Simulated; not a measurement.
## Alloy series in Zr

Base system: Zr in the hcp (Mg type) structure (space group P6_3/mmc, No. 194).

Space group P6₃/mmc (No. 194); a = 3.246 Å, b = 3.246 Å, c = 5.151 Å, α = 90.00°, β = 90.00°, γ = 120.00°

```json
[
 {"atom": "Zr", "site": "2d", "symmetry": "-6m2", "x": "0.6667", "y": "0.3333", "z": "0.2500"}
]
```

The other end (x = 1) is Hf in the hcp (Mg type) structure (space group P6_3/mmc, No. 194): 22.35 Å³/atom, gap zero.

Hf replaces a fraction x of Zr; each row is one arrangement (x, atoms in the cell, starting space group or random), fully relaxed.

Calculations: r2SCAN, without spin-orbit coupling, earlier PAW set.

```tsv
Hf fraction x	volume per atom (Å³/atom)
0	23.501
0.375 (Amm2, 8 atoms)	23.071
0.375 (Pmm2, 8 atoms)	23.067
0.625 (Pm, 8 atoms)	?
1	22.350
```

Problem. Fit V(x) = (1 − x) V(0) + x V(1) − b x(1 − x) with the ends held (b = 0 is Vegard's rule) to the rows shown and predict the withheld row.

Solution. Least squares on the printed values gives b = 0.00 Å³/atom, against 22.782 Å³/atom from the straight line alone (largest residual 0.002 Å³/atom); this predicts 22.781 Å³/atom, and the run gives 22.778 Å³/atom, 0.003 lower.

Each cell is one ordered arrangement of few atoms, which overstates ordering effects compared with a random alloy. Stability against distortions was not tested. The final runs are not spin-polarised.
